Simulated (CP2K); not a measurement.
Input and output of a self-consistent single point for the (001) slab of KCl (cut from a parent of space group no. 225; 4 atoms in the cell) (CP2K).

Level of theory: CP2K 2026.2 with PBE, GPW, DZVP-MOLOPT-SR-GTH basis, GTH-PBE potentials (GTH_POTENTIALS).

The change in words: lattice scaled in the plane by 1.03; CUTOFF: 500 Ry → 300 Ry. Reference geometry:
```xyz
4
Lattice="4.5295 0.0000 0.0000 -4.5295 4.5295 0.0000 0.0000 0.0000 15.1419" Properties=species:S:1:pos:R:3 pbc="T T T"
Cl    -2.2647     2.2647     9.1419
Cl     0.0000     0.0000     6.0000
K      0.0000     0.0000     9.1419
K     -2.2647     2.2647     6.0000
```

Reference input (self-consistent single point, DFT PBE, GPW, DZVP-MOLOPT-SR-GTH basis, GTH-PBE potentials (GTH_POTENTIALS)): CUTOFF = 500 Ry; REL_CUTOFF = 60 Ry; SMEAR/METHOD = FERMI_DIRAC; ELECTRONIC_TEMPERATURE = 1578.21 K; KPOINTS/SCHEME = MONKHORST-PACK 7 7 1; XC_FUNCTIONAL = PBE; Cl/BASIS_SET = DZVP-MOLOPT-SR-GTH; Cl/POTENTIAL = GTH-PBE-q7; K/BASIS_SET = DZVP-MOLOPT-SR-GTH; K/POTENTIAL = GTH-PBE-q9; METHOD = GPW; EPS_DEFAULT = 1e-10. This run's input differs from it in these lines:

```diff
@@ -16,3 +16,3 @@
     &MGRID
-      CUTOFF 500
+      CUTOFF 300
       REL_CUTOFF 60
@@ -63,3 +63,3 @@
     &CELL
-      ABC 4.52947500 6.40564498 15.14190000
+      ABC 4.66535900 6.59781397 15.14190000
       ALPHA_BETA_GAMMA 90.00000000 90.00000000 135.00000000
```

Output (repeated stretches shortened):

```
 SCF WAVEFUNCTION OPTIMIZATION

  Step     Update method      Time    Convergence         Total energy    Change
     1 NoMix/Diag. 0.30E+00      -     2.00924311       -86.5516584401 -8.66E+01
     2 Broy./Diag. 0.30E+00      -     0.02409855       -85.3914869840  1.16E+00
     3 Broy./Diag. 0.30E+00      -     0.09007045       -86.0596275692 -6.68E-01
     4 Broy./Diag. 0.30E+00      -     0.00391746       -86.6553254102 -5.96E-01
     5 Broy./Diag. 0.30E+00      -     0.01953681       -86.6985754701 -4.33E-02
     6 Broy./Diag. 0.30E+00      -     0.00310933       -86.7528512456 -5.43E-02
   [... 18 lines left out ...]
    25 Broy./Diag. 0.30E+00      -     0.00000331       -86.7313417835  3.16E-05
    26 Broy./Diag. 0.30E+00      -     0.00000320       -86.7313605628 -1.88E-05
    27 Broy./Diag. 0.30E+00      -     0.00000111       -86.7313780402 -1.75E-05
    28 Broy./Diag. 0.30E+00      -     0.00000047       -86.7313751196  2.92E-06
  *** SCF run converged in    28 steps ***

  Overlap energy of the core charge distribution:               0.00000000000000
  Self energy of the core charge distribution:               -181.67592626315252
  Core Hamiltonian energy:                                     42.52310055825807
  Hartree energy:                                              67.02389422433482
  Exchange-correlation energy:                                -14.60244363569245
  Electronic entropic energy:                                  -0.00000000331287
  Fermi energy:                                                -0.04039207050299

  Total energy:                                               -86.73137511956469
  Total energy (extrapolated to T->0):                        -86.73137511790826

   [... lines left out ...]

 STRESS| Analytical stress tensor [bar]
 STRESS|                        x                   y                   z
 STRESS|      x       -8.75769273130E+03  -1.93390659643E-02  -3.14764198006E-10
 STRESS|      y       -1.93390659643E-02  -8.75780854900E+03  -1.49610626092E-09
 STRESS|      z       -3.14764198006E-10  -1.49610626092E-09  -8.20316200146E+02
 STRESS| 1/3 Trace                                            -6.11193916015E+03
```

The run converged in 28 iterations. Against the reference run the free energy goes up by 20.0 meV/atom, the largest force goes from 0.053 to 0.078 eV/Å and the gap on the mesh goes from 4.808 to 4.662 eV.

The starting cell comes from a database of computed structures (which also holds hypothetical and non-ambient phases and stackings), without a prior relaxation at this level. The slab is cut from that crystal, and its faces are unrelaxed. Its lattice was rescaled in the plane by a random factor within 2.5 % of one. For this run, on top of that: lattice scaled in the plane by 1.03. Spin polarisation is off, though cut faces can carry moments; a gap of a slab can lie between surface states. Values carry the incompleteness of an atom-centred basis.
